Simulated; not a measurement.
Take MnPd (space group P4/mmm, No. 123; a = 2.935 Å, c = 3.346 Å; ferromagnetic; relaxed with 0.1 eV smearing) as the base. Axes: x, y, z lie along a, b, c of the conventional cell.

Structures relaxed with PBEsol, PAW, 420 eV (without spin-orbit coupling).

Base:

Simulated powder pattern, Cu Kα1, λ = 1.54056 Å (kinematic, ideal powder, no thermal factors, no anomalous dispersion; the 8 strongest lines at most, above 2 %, up to 2θ = 90°):

```csv
2θ (°),I/Imax (%),hkl
30.43,12,(100)
40.86,100,(101)
43.57,41,(110)
54.83,10.0,(002)
63.32,13,(200)
72.51,16,(112)
78.16,26,(211)
88.56,9.8,(202)
```

After one change:

Simulated powder pattern, Cu Kα1, λ = 1.54056 Å (kinematic, ideal powder, no thermal factors, no anomalous dispersion; the 8 strongest lines at most, above 2 %, up to 2θ = 90°):

```csv
2θ (°),I/Imax (%)
30.46,12
40.88,100
42.53,22
44.67,19
54.83,10
63.38,12
76.71,14
79.72,13
```

Q: Name the change that was made.
(A) isotropic strain +0.36 %
(B) biaxial strain −3.13 %, plane normal [001], relaxed out of plane
(C) tensor shear ε_xy = −2.33 %
(D) biaxial strain −0.52 %, plane normal [001], relaxed out of plane

A: C, tensor shear ε_xy = −2.33 %. Its volume per atom is 14.40 Å³ against 14.41 Å³, and its space group is Cmmm (No. 65).

Other magnetic orders, which the real material may have, were not ruled out. Stability against distortions was not tested.
